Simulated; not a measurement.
Step 1 of the relaxation of extra hole seeded on O in beta Ga2O3, charge +1: positions (Å) and forces (eV/Å). All values below come from PBE, PAW (plane waves to 420 eV). Γ-point k-points, spin-polarised from a moment of 1 μB. The relaxation began from host sites, with small random moves and with the three Ga around the seeded O pushed outwards.

```
120
Lattice="12.4550 0.0000 0.0019 0.0000 9.2503 0.0000 -2.7845 0.0000 11.4200" Properties=species:S:1:pos:R:3:forces:R:3 pbc="T T T"
Ga     0.0142    -0.0060     4.5436    0.3091    0.0552   -0.1926
Ga     1.5134     1.6694     1.8196    0.4592   -1.8344   -0.2806
Ga     3.3077     0.0534     3.8918   -0.1278   -0.9231    0.5008
Ga     4.8388     1.4845     1.1634   -0.4407    1.6524    0.1748
Ga     6.2352     1.5405     4.5303    0.0854    0.0435    0.1196
Ga     7.7677    -0.0041     1.8020    0.3824    0.0729    0.0881
Ga     9.5311     1.5359     3.9223   -0.1609    0.0721    0.0212
Ga    11.0240     0.0532     1.1687    0.1452   -1.0611    0.3833
O     -0.9847     1.5329     4.2433    0.0158    0.1492   -0.0652
O      1.8308     0.0175     0.5909   -0.1665    0.2831    0.0920
O      1.4276     0.0049     3.2635   -0.9378   -0.1397   -0.1900
O      3.4543     1.4982     2.5252    0.3518    0.5684   -0.9401
O      2.9539     1.5364     5.0951   -0.0120    0.3447   -0.0303
O      5.8301    -0.0002     1.4717    0.4561    0.0985    0.1431
O      5.2458    -0.0076     4.2424   -0.0477    0.1326   -0.1177
O      8.1150     1.5429     0.6226   -0.0246   -0.1493    0.0829
O      7.6128     1.5489     3.2262   -0.0355   -0.1116   -0.0590
O      9.6892    -0.0057     2.4868   -0.1751    0.1802    0.1528
O      9.1805    -0.0016     5.0974    0.0127    0.0015   -0.1977
O     12.0639     1.5105     1.5186   -0.0868    1.0857   -0.1078
Ga    -1.4341     0.0558    10.1257    1.1835   -0.8242    1.2979
Ga     0.1536     1.5401     7.5047    0.0926    0.0173   -0.0567
Ga     1.9078     0.0238     9.6823   -0.1150   -0.2786   -0.6939
Ga     3.4344     1.5337     6.8806   -0.0223    0.1606    0.1088
Ga     4.8503     1.5372    10.2552    0.0762    0.2227   -0.2439
Ga     6.3807    -0.0007     7.5012   -0.1678    0.0764   -0.0617
Ga     8.1290     1.5343     9.6311   -0.5515   -0.0240   -0.1614
Ga     9.6653     0.0052     6.8811   -0.2007   -0.1981    0.0372
O     -2.4355     1.5247     9.9432    0.3764    1.6277    0.0887
O      0.4888     0.0043     6.3250   -0.0384   -0.0280    0.2781
O      0.0231    -0.0481     8.9441   -0.3407    0.5694   -0.2311
O      2.0686     1.5483     8.1919   -0.0912   -0.0225    0.1688
O      1.5253     1.5862    10.7884    0.1646   -0.5768    0.6809
O      4.4268     0.0063     7.1844    0.1248   -0.2397    0.0520
O      3.8534    -0.0077     9.9541   -0.1889    0.2831    0.0733
O      6.7056     1.5438     6.3306    0.0194    0.0011   -0.0688
O      6.2154     1.5484     8.9320   -0.0339   -0.1163    0.2013
O      8.2834     0.0058     8.1946    0.1345   -0.0924    0.0702
O      7.8102    -0.0447    10.8349   -0.3326    0.6159   -0.9379
O     10.6487     1.5386     7.1816    0.3512   -0.0110    0.1675
Ga     0.0107     3.0810     4.5288   -0.2625    0.0657    0.4274
Ga     1.5423     4.6308     1.7983    0.0038    0.4149   -0.3912
Ga     3.2953     3.0792     3.9099    0.3805    0.1492    0.4277
Ga     4.8251     4.6256     1.1647   -0.0465   -0.0182    0.1871
Ga     6.2410     4.6194     4.5450    0.1689    0.1545   -0.0400
Ga     7.7610     3.0789     1.7876    0.0098    0.2512    0.1268
Ga     9.5328     4.6210     3.9150   -0.2629    0.0911   -0.0447
Ga    11.0513     3.0805     1.1830   -0.0992    0.0177   -0.1991
O     -0.9908     4.6323     4.2458    0.2600   -0.2024   -0.0647
O      1.8966     3.1406     0.6259   -0.1043   -0.3645   -0.1449
O      1.3863     3.0789     3.2318   -0.0969    0.2346   -0.0448
O      3.4484     4.6203     2.4876   -0.0735    0.0488   -0.0197
O      2.9596     4.6268     5.0967   -0.1033   -0.0334   -0.4214
O      5.8233     3.0922     1.4673   -0.2977   -0.7159   -0.0616
O      5.2437     3.0908     4.2390   -0.1809   -0.2069   -0.0551
O      8.1069     4.6341     0.6227   -0.0064   -0.0653   -0.0362
O      7.6004     4.6274     3.2231    0.0843   -0.0479    0.0334
O      9.6844     3.0913     2.4810    0.0431   -0.1479    0.0329
O      9.1926     3.0812     5.0913    0.0062   -0.0489   -0.1280
O     12.0440     4.6254     1.4769    0.2548   -0.0272    0.0547
Ga    -1.4113     3.1329    10.2622    0.5386   -1.1287   -0.4214
Ga     0.1511     4.6209     7.4986   -0.0473    0.1918    0.1548
Ga     1.9056     3.0744     9.6280    0.0801    0.5246   -0.2864
Ga     3.4233     4.6267     6.8799    0.0957    0.0480    0.2618
Ga     4.8455     4.6340    10.2481    0.0739   -0.1279    0.0564
Ga     6.3641     3.0803     7.5065    0.0966    0.0806    0.0272
Ga     8.1306     4.6326     9.6324   -0.2029   -0.0680   -0.1738
Ga     9.6608     3.0750     6.8819   -0.0998    0.3678    0.1610
O     -2.3767     4.6245     9.9611   -0.6007    0.5351   -0.2064
O      0.4837     3.0920     6.3317   -0.0136   -0.1727   -0.2099
O     -0.0050     3.0880     8.9402   -0.4529   -0.1589    0.2358
O      2.0591     4.6333     8.1930    0.0697   -0.0929    0.0268
O      1.5639     4.6253    10.8073    0.0016    0.0338   -0.2544
O      4.4260     3.0861     7.1707   -0.0045   -0.0196    0.0479
O      3.8527     3.0894     9.9588   -0.0755   -0.2253   -0.0226
O      6.7188     4.6261     6.3410   -0.0575    0.0086   -0.0705
O      6.2067     4.6248     8.9404    0.0908    0.0589   -0.0217
O      8.2901     3.0917     8.1985    0.0407   -0.0327   -0.0529
O      7.7961     3.0825    10.7915    0.1053   -0.0995    0.4305
O     10.6636     4.6307     7.1818   -0.0862   -0.1914    0.0141
Ga     0.0046     6.1692     4.5425   -0.2748   -0.0159    0.3012
Ga     1.4915     7.5721     1.9264    0.0176    1.9707   -1.4832
Ga     3.3067     6.1674     3.9197    0.3799    0.1481    0.3920
Ga     4.8475     7.7554     1.2025   -0.9518   -1.4631   -0.1566
Ga     6.2387     7.7048     4.5302    0.1306    0.0122    0.2909
Ga     7.7603     6.1713     1.7881    0.0913   -0.1656    0.1357
Ga     9.5251     7.7107     3.9096   -0.0953   -0.1728    0.0797
Ga    11.0507     6.1753     1.1777   -0.4350   -0.2087   -0.0822
O     -0.9949     7.7107     4.2401    0.1801   -0.0531   -0.1265
O      1.8701     6.1796     0.5646   -0.0108   -0.2697    1.3971
O      1.3784     6.1716     3.2345   -0.2627   -0.6025    0.2252
O      3.4033     7.7071     2.5143    0.8775   -0.0890   -0.5835
O      2.9524     7.7069     5.0962    0.0596    0.0419   -0.1728
O      5.8154     6.1629     1.4736   -0.1161    0.5265   -0.0286
O      5.2496     6.1673     4.2408   -0.1079   -0.0857   -0.0374
O      8.1117     7.7146     0.6272   -0.1432    0.0163   -0.1663
O      7.6144     7.7145     3.2278   -0.1007    0.0517   -0.0753
O      9.6813     6.1602     2.4908    0.0307    0.0540   -0.0589
O      9.1829     6.1596     5.0842    0.0470    0.1234    0.1185
O     12.0025     7.7199     1.4335    0.8245    0.1899    0.5515
Ga    -1.4344     6.1926    10.2401    0.7028    0.1672   -0.5597
Ga     0.1437     7.7054     7.5119    0.2983   -0.0824    0.0666
Ga     1.9077     6.1593     9.6318   -0.2720    0.2511   -0.1481
Ga     3.4269     7.7008     6.8839   -0.1106    0.2772    0.0587
Ga     4.8489     7.7110    10.2399    0.0994   -0.2296    0.1763
Ga     6.3648     6.1689     7.5090    0.0571   -0.0419   -0.0437
Ga     8.1315     7.7054     9.6201    0.0370   -0.0410    0.0728
Ga     9.6673     6.1700     6.8838   -0.1005   -0.0819   -0.1320
O     -2.3710     7.7551     9.9894   -0.7554   -0.5544   -0.5070
O      0.4852     6.1678     6.3237    0.0380    0.0278    0.0025
O     -0.0092     6.1694     8.9289   -0.3320   -0.0337    0.2357
O      2.0676     7.7048     8.2004    0.0249   -0.0179    0.0916
O      1.5236     7.7500    10.8134    0.3682   -0.2429    0.4950
O      4.4279     6.1743     7.1833    0.0821   -0.2664    0.0293
O      3.8459     6.1665     9.9448   -0.0652    0.2079    0.0589
O      6.7144     7.7162     6.3382   -0.0190   -0.1221   -0.1763
O      6.2076     7.7107     8.9341    0.1347    0.0039    0.0233
O      8.2941     6.1589     8.1933    0.0279    0.1343    0.1183
O      7.7928     6.1751    10.8028    0.0601   -0.1766   -0.1497
O     10.6636     7.7129     7.1754   -0.0883    0.0487    0.0849
```

The cell's energy here lies 1.16 eV above the relaxed end, reached after 5 steps. There the hole is not held on the seeded O: PBE spreads its spin thinly over the oxygens (about 0.02 μB or less on each). The energy drop thus comes mainly from undoing these starting displacements and is no polaron binding energy.
